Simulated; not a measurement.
A periodic model of molten Hf32O64: The frame is taken from the liquid, at a set temperature of 3300 K (mean kinetic temperature of the stretch 3265 K), run with the CHGNet potential and a short-range wall. O atoms were pushed apart under 1.9 Å during the dynamics, to hinder bonds among them. The volume is set by the preparation, not predicted. It is a model cell: composition and starting density were chosen by hand, and all elements were melted together. The stretch lasted under a few ps.

```
CELL_PARAMETERS angstrom
     10.95768     0.00000     0.00000
      0.00000    10.95768     0.00000
      0.00000     0.00000    10.95768
ATOMIC_POSITIONS crystal
  Hf 0.70789 0.47160 0.52896
  Hf 0.36956 0.33949 0.04446
  Hf 0.62590 0.35291 0.94958
  Hf 0.82345 0.09993 0.26943
  Hf 0.12661 0.69788 0.64060
  Hf 0.10225 0.33576 0.20041
  Hf 0.37035 0.70059 0.40327
  Hf 0.43534 0.55736 0.74263
  Hf 0.97028 0.72179 0.99337
  Hf 0.90064 0.89480 0.49351
  Hf 0.55838 0.05740 0.13846
  Hf 0.22431 0.26742 0.74419
  Hf 0.78915 0.13429 0.97920
  Hf 0.32243 0.41673 0.42285
  Hf 0.56044 0.63325 0.02976
  Hf 0.23803 0.02085 0.62178
  Hf 0.12144 0.10439 0.99417
  Hf 0.03673 0.72747 0.29108
  Hf 0.99083 0.93523 0.81215
  Hf 0.49702 0.88847 0.64020
  Hf 0.18694 0.03919 0.28061
  Hf 0.47247 0.06706 0.38725
  Hf 0.20654 0.55875 0.97616
  Hf 0.48585 0.27934 0.64299
  Hf 0.70883 0.10619 0.68311
  Hf 0.92186 0.46090 0.76214
  Hf 0.96535 0.26212 0.48017
  Hf 0.49497 0.93706 0.90392
  Hf 0.64598 0.75563 0.33448
  Hf 0.84496 0.48193 0.16196
  Hf 0.31144 0.78271 0.14571
  Hf 0.69659 0.75960 0.75341
  O  0.15510 0.71034 0.03586
  O  0.40474 0.89115 0.05290
  O  0.04059 0.91026 0.31991
  O  0.66185 0.93273 0.71825
  O  0.37749 0.98727 0.51538
  O  0.78115 0.89754 0.33933
  O  0.18192 0.04599 0.45170
  O  0.79865 0.31982 0.87248
  O  0.83286 0.82033 0.88486
  O  0.23062 0.71155 0.30219
  O  0.32174 0.38771 0.61035
  O  0.05207 0.33026 0.78347
  O  0.91229 0.08558 0.43550
  O  0.30656 0.42839 0.88690
  O  0.12921 0.10099 0.77520
  O  0.08390 0.92551 0.96614
  O  0.69641 0.64674 0.44823
  O  0.44075 0.55794 0.36294
  O  0.70806 0.59191 0.67684
  O  0.32281 0.16122 0.63836
  O  0.97469 0.16788 0.91517
  O  0.59269 0.52111 0.89537
  O  0.47563 0.73339 0.69047
  O  0.38300 0.00765 0.26240
  O  0.66253 0.12740 0.86413
  O  0.87199 0.08855 0.72213
  O  0.51819 0.10324 0.64508
  O  0.01566 0.91205 0.63197
  O  0.54335 0.82342 0.45947
  O  0.12183 0.41489 0.04820
  O  0.26743 0.20559 0.91528
  O  0.99967 0.58106 0.68502
  O  0.65007 0.62103 0.17455
  O  0.06053 0.77491 0.80977
  O  0.18388 0.15623 0.14307
  O  0.84996 0.29980 0.34376
  O  0.67032 0.20704 0.11701
  O  0.00034 0.54916 0.24050
  O  0.87061 0.57075 0.96093
  O  0.00885 0.72456 0.46992
  O  0.50899 0.47276 0.58528
  O  0.93746 0.31891 0.11872
  O  0.52883 0.44744 0.07135
  O  0.89416 0.73298 0.14945
  O  0.66364 0.30082 0.58632
  O  0.47454 0.27572 0.43178
  O  0.28587 0.39060 0.22769
  O  0.55156 0.76005 0.90350
  O  0.21478 0.90585 0.16934
  O  0.64058 0.97254 0.01417
  O  0.43991 0.77512 0.26197
  O  0.87502 0.38933 0.60935
  O  0.35655 0.89259 0.77782
  O  0.25194 0.79003 0.55308
  O  0.50459 0.31961 0.81482
  O  0.07230 0.23904 0.61829
  O  0.22521 0.53999 0.50330
  O  0.17689 0.30722 0.38969
  O  0.78875 0.84336 0.61504
  O  0.62267 0.08955 0.29638
  O  0.46008 0.19531 0.04917
  O  0.92077 0.07026 0.12950
  O  0.26204 0.58928 0.73863
  O  0.36349 0.60061 0.07506
```

These are PBE, scalar-relativistic without spin-orbit coupling (plane waves to 420 eV, PAW) values and carry that method's errors. Sampling: the zone centre alone; Fermi-Dirac width 0.1 eV; no spin polarisation.

Q: What static pressure (without the ions' kinetic part) does the frame have on this sampling and cutoff?

A: 5.97 GPa

Q: What forces act on the atoms?

A: 
```csv
atom,Fx,Fy,Fz
Hf1,-1.62,0.66,3.17
Hf2,-3.31,1.75,1.12
Hf3,0.46,-2.45,-3.01
Hf4,-0.13,0.42,2.27
Hf5,1.36,0.22,-0.78
Hf6,1.80,0.08,3.29
Hf7,-2.81,1.61,6.56
Hf8,-0.72,-2.63,-1.84
Hf9,-1.95,1.99,-2.11
Hf10,3.37,-0.38,-1.01
Hf11,-4.70,2.76,-1.83
Hf12,-4.20,2.75,1.32
Hf13,6.22,1.95,-0.38
Hf14,0.83,-0.10,0.43
Hf15,-3.60,-2.59,1.47
Hf16,-5.45,-4.29,0.40
Hf17,-2.01,-1.49,-7.48
Hf18,1.78,1.72,1.66
Hf19,-1.20,3.42,-1.91
Hf20,-3.53,5.12,-5.31
Hf21,-1.42,-2.62,1.41
Hf22,-0.46,4.55,7.53
Hf23,2.46,-3.72,-2.65
Hf24,-1.69,1.94,-4.33
Hf25,-0.03,3.17,0.94
Hf26,-0.70,-5.19,4.26
Hf27,3.33,-0.11,3.56
Hf28,-2.44,-1.19,-0.08
Hf29,0.76,1.00,-2.64
Hf30,3.69,-0.04,-0.99
Hf31,-0.37,-7.25,-1.59
Hf32,4.18,-2.84,0.83
O33,-2.05,1.48,1.50
O34,4.23,3.96,-3.91
O35,-0.54,0.01,-0.52
O36,-4.59,0.50,2.54
O37,3.31,-2.24,-0.03
O38,-1.21,-0.18,-0.44
O39,-0.47,1.07,0.87
O40,-2.32,0.69,2.21
O41,0.13,-0.05,-0.69
O42,-3.95,-0.46,-1.60
O43,0.33,-2.59,3.52
O44,-0.59,4.01,1.30
O45,-0.80,0.55,0.03
O46,1.56,0.54,0.43
O47,1.41,-3.73,-0.11
O48,-0.48,1.16,1.01
O49,1.67,-3.03,0.07
O50,1.49,-3.14,-0.61
O51,0.96,-0.41,0.33
O52,1.60,3.07,0.57
O53,-2.22,-1.86,2.46
O54,0.72,2.35,-3.36
O55,1.95,-5.55,0.63
O56,-0.30,1.38,-2.49
O57,-2.43,0.04,-2.58
O58,0.32,-1.47,0.20
O59,2.77,-2.82,-0.10
O60,2.15,0.05,-0.87
O61,-1.21,1.44,1.50
O62,1.93,2.10,-1.74
O63,0.22,0.11,1.98
O64,0.61,1.76,-1.16
O65,2.93,0.59,2.15
O66,1.12,-2.84,-0.51
O67,0.07,4.00,4.00
O68,-1.24,0.60,-1.67
O69,2.95,-0.31,-1.39
O70,-1.86,-3.26,-0.75
O71,0.77,-1.24,1.05
O72,-1.37,0.12,-0.64
O73,2.38,1.55,1.09
O74,-2.80,2.65,1.11
O75,-0.75,-2.62,1.89
O76,0.67,0.27,1.43
O77,0.96,-1.85,0.62
O78,-1.37,-2.69,-0.40
O79,1.01,-0.40,-3.40
O80,1.09,2.04,-1.32
O81,-5.24,4.95,0.37
O82,2.11,-0.73,0.47
O83,5.13,1.05,-0.84
O84,-1.38,-0.28,-3.74
O85,2.13,3.09,0.04
O86,1.33,0.69,-0.11
O87,0.52,0.47,1.65
O88,0.52,-0.29,-2.83
O89,-0.49,2.62,-1.35
O90,-4.77,-1.43,-1.14
O91,0.28,-2.40,-0.91
O92,3.16,-0.95,1.47
O93,1.78,-3.00,0.65
O94,-1.32,-0.19,0.35
O95,-0.42,2.08,1.38
O96,0.04,0.76,-1.93
```
(forces in eV/Å)
